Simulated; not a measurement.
Base system: SiC in the zinc blende structure (space group F-43m, No. 216).

```
CELL_PARAMETERS angstrom
      0.00000     2.18988     2.18988
      2.18988     0.00000     2.18988
      2.18988     2.18988     0.00000
ATOMIC_POSITIONS crystal
  C  0.75000 0.75000 0.75000
  Si 0.00000 0.00000 0.00000
```

The other end (x = 1) is AlC in the zinc blende structure (space group F-43m, No. 216; a hypothetical phase, not in the database extracts checked): 12.62 Å³/atom, gap zero; this end may not be an ambient phase.

Method: PBE, PAW, 420 eV (scalar-relativistic without spin-orbit coupling).

The change: a fraction x = 0.5 of the Si sites is given to Al, ordered in a cell of 4 atoms (starting symmetry P-4m2) and fully relaxed.

Starting cell:

```
AlSiC2
1.0
    0.00000    -2.26130    -2.26130
    0.00000    -2.26130     2.26130
   -4.52260     0.00000     0.00000
C Si Al
2 1 1
Direct
  0.50000   0.00000   0.25000
  0.00000   0.50000   0.75000
  0.00000   0.00000   0.00000
  0.50000   0.50000   0.50000
```

How does this affect the deviation of the volume from the linear and mixing energy?

The deviation of the volume from the linear (Vegard-type) interpolation is -1.3 %; the mixing energy comes out as -0.04 eV/atom (to 0.01 eV only: unlike meshes or grids) (against an end that may be hypothetical).

These are small ordered cells, not random alloys; other orderings at the same x differ. Whether these cells are dynamically stable was not tested. The final runs are not spin-polarised. An odd electron count without spin: AlSiC2 and AlC.
